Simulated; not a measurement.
Substrate model: beta-cristobalite SiO2(111) with single silanols, 2x2 cell, lowest Si atoms H-capped and held; cell 10.3 x 10.3 Å at 60°; in-plane lattice constant set by hand; about 7 Å thick over the host's atoms, 24 atoms held. The numbers are results of PBE-D3(BJ) (plane waves to 420 eV, PAW), not measurements. Sampling: 1x1x1 k points. The slab states were run without spin polarisation. No Hubbard U. A thicker slab, a larger cell or a denser mesh can move such energies by a tenth of an eV or more. Energies are static: no zero-point or thermal part. Each state was relaxed from one prepared geometry.

End state of this step: the surface fragment of DMZ exchanges a second ligand with a neighbouring O-H group. Atoms near the product:

```
atom     x (Å)  y (Å)   z (Å)
------  ------  -----  ------
Si(4)    2.375  4.455   7.644
O(48)   -0.598  0.533   9.202
H(49)    0.673  3.190  10.760
O(50)   -2.424  3.673   9.025
O(52)    2.563  3.964   9.204
H(53)    2.835  4.654   9.827
Zn(a0)  -1.480  2.137   9.232
C(a5)   -0.107  3.073  11.524
H(a6)   -0.378  2.013  11.626
H(a7)    0.288  3.412  12.490
H(a8)   -0.979  3.694  11.279
```

Task: What energy does it take to move CH4 into the gas, one a cell, with the surface relaxed behind it, and what are its closest contacts before it leaves?

Result: 0.20 eV. Its closest contacts to the rest of the cell: H(49)...O(52) 2.57 Å, H(a8)...Zn(a0) 2.62 Å, H(a6)...Zn(a0) 2.64 Å.

Here DMZ is dimethylzinc. The cristobalite slab is an idealised model of a hydroxylated silica surface, not a relaxed bulk phase.
